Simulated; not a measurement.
**Several settings converged on Sn (Imma, 2 atoms in the cell)**

```yaml
crystal:
  lattice:
    - [-2.92374, 2.92374, 1.59477]
    - [2.92374, -2.92374, 1.59477]
    - [2.92374, 2.92374, -1.59477]
  atoms:
    - { symbol: Sn, position: [0.26568, 0.76568, 0.50000] }
    - { symbol: Sn, position: [0.00000, 0.00000, 0.00000] }
```

Base method: PBE (plane waves, PAW).

Base settings: basis.ecutwfc = 420 eV; kpoints.mp_grid.grid = 12 12 12; hamiltonian.xc = pbe; hamiltonian.pseudopotentials = {kind: paw} (the program's default PAW files); scf.occupations.method = gaussian; scf.occupations.width = 0.1 eV.

The count of work is k-points × plane waves × bands × iterations; it is no time. 

**The width of Fermi-Dirac smearing**

In this ladder: kpoints.mp_grid.grid = 20 20 20; scf.occupations.method = fermi_dirac.

Narrow widths need finer meshes than wide ones, so the last steps can hold mesh noise.

Only quantities that move along the ladder and can be compared are tabulated; pressure and forces are left out, as mesh noise rules them at narrow widths.

| scf.occupations.width | free energy less the last step's (meV/atom) | energy extrapolated to zero width less the last step's (meV/atom) |
|---|---|---|
| 1 eV | -841.58 | 10.56 |
| 0.5 eV | -203.21 | 5.26 |
| 0.3 eV | -69.98 | 1.89 |
| 0.2 eV | -29.44 | 0.74 |
| 0.1 eV | -5.71 | 0.19 |
| 0.05 eV | 0.00 | 0.00 |

Widest scf.occupations.width that holds the energy extrapolated to zero width within 1 meV/atom of the last step, with all finer ones: 0.2 eV; the step before is off by 1.9 meV/atom.

Widest scf.occupations.width that holds the free energy within 5 meV/atom: not settled: the last two steps still differ by 5.7 meV/atom, over half the tolerance, so the ladder does not show it.

The extrapolation to zero width removes most of the smearing's effect on the energy.

**The width of Methfessel-Paxton smearing**

In this ladder: kpoints.mp_grid.grid = 20 20 20; scf.occupations.method = methfessel_paxton.

Narrow widths need finer meshes than wide ones, so the last steps can hold mesh noise.

Only quantities that move along the ladder and can be compared are tabulated; pressure and forces are left out, as mesh noise rules them at narrow widths.

| scf.occupations.width | free energy less the last step's (meV/atom) |
|---|---|
| 1 eV | 3.71 |
| 0.5 eV | 0.65 |
| 0.3 eV | 0.31 |
| 0.2 eV | 0.13 |
| 0.1 eV | 0.00 |
| 0.05 eV | 0.00 |

Widest scf.occupations.width that holds the free energy within 0.5 meV/atom of the last step, with all finer ones: 0.3 eV; the step before is off by 0.65 meV/atom.

**The mesh under tetrahedron occupations**

In this ladder: scf.occupations.method = tetrahedron; scf.occupations.width = default.

Only quantities that move along the ladder and can be compared are tabulated.

```csv
kpoints.mp_grid.grid,free energy less the last step's (meV/atom),pressure (GPa),largest difference of a force vector from the last step's (eV/Å),count of work / last
5 5 5,-2.55,2.43,0.014,0.0098
6 6 6,-5.96,1.90,0.002,0.017
8 8 8,1.86,2.14,0.004,0.035
9 9 9,2.67,2.12,0.001,0.046
11 11 11,-1.46,2.09,0.004,0.079
14 14 14,-0.05,2.12,0.000,0.16
18 18 18,0.18,2.14,0.001,0.32
22 22 22,-0.06,2.14,0.000,0.56
27 27 27,0.00,2.14,0.000,1.0
```

Coarsest kpoints.mp_grid.grid that holds the pressure within 0.1 GPa of the last step, with all finer ones: 8 8 8, at 0.035 of the last step's count of work; the step before is off by 0.24 GPa.

Coarsest kpoints.mp_grid.grid that holds the forces within 0.01 eV/Å of the last step, with all finer ones: 6 6 6, at 0.017 of the last step's count of work; the step before is off by 0.014 eV/Å.

Coarsest kpoints.mp_grid.grid that holds the free energy within 1 meV/atom of the last step, with all finer ones: 14 14 14, at 0.16 of the last step's count of work; the step before is off by 1.5 meV/atom.

On the base run: the starting cell has typed, rounded lattice constants, without a prior relaxation at this level. Its lattice was rescaled by up to half a per cent. One atom was moved a little off its site on purpose. The program's pressure includes its estimate of the finite-basis (Pulay) stress.

Left out of this page: 4 runs of the series outside the window shown, repeating another row's setting, or not comparable.

Keys are those of the program.
